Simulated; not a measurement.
Effect of La on a Zr site, symmetric start on Zr

Base system: an 8-atom supercell of Zr in the hcp (Mg type) structure (space group P6_3/mmc, No. 194; a = 3.184 Å, c = 5.117 Å) at its relaxed geometry.

The change: one Zr atom is replaced by La, atoms relaxed at fixed cell.

Method: plane-wave PAW DFT at the PBEsol level (unnamed code 420 eV), no spin-orbit coupling. Settings: 9×9×9 k-points, 0.05 eV Fermi–Dirac smearing.

```yaml
energy_gained_by_relaxation: 0.11 eV
largest_displacement_of_a_host_atom_from_its_site_in_the_perfect_cell: 0.08 Å
mean_distance_from_the_defect_site_to_the_six_host_atoms_nearest_in_the_perfect_cell (adjacent layers): 3.20 Å (base 3.15 Å)
```

Cost of the whole job for the changed cell (relaxation, final SCF and bands): about 2.4 core-minutes (a rough figure).

The cell is small, so the values are those of an ordered compound at a high defect concentration; dilute-limit values will differ. The defect started on the symmetric site and kept its symmetry, so it may sit on a saddle. All final runs are without spin polarisation. The defect cell is not spin-polarised.
